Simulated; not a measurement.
Take BP in the zinc blende structure (space group F-43m, No. 216; a = 4.548 Å) as the base. Axes: x, y, z lie along the cube axes.

Level of theory: PBE, PAW, cutoff 420 eV, no spin-orbit coupling.

For the base:

| Quantity | Result |
|---|---|
| Valley order | a point along ⟨100⟩, about 1.2 Å⁻¹ from Γ 1.25 eV |

It is then changed as follows: the symmetric strain tensor [0.0050 0.0027 -0.0146; 0.0027 -0.0124 0.0123; -0.0146 0.0123 -0.0036], atoms relaxed at fixed cell.

**Question.** Predict the new stress, energy relative to the base and valley order.

**Answer.** The stress (xx, yy, zz, yz, xz, xy; compression positive) amounts to (-0.38, 4.25, 2.13, -4.75, 5.43, -1.04) GPa; the energy increases by 13 meV/atom; the valley order (the lowest conduction-band minima on the path, energy above the VBM, named in the base's zone) becomes a point along [010], about 1.2 Å⁻¹ from Γ 0.84 eV; a point along [001], about 1.2 Å⁻¹ from Γ 1.04 eV; a point along [100], about 1.2 Å⁻¹ from Γ 1.08 eV (base: a point along ⟨100⟩, about 1.2 Å⁻¹ from Γ 1.25 eV).

The levels and masses belong to the bands next to the band gap. No phonon test of stability was made.
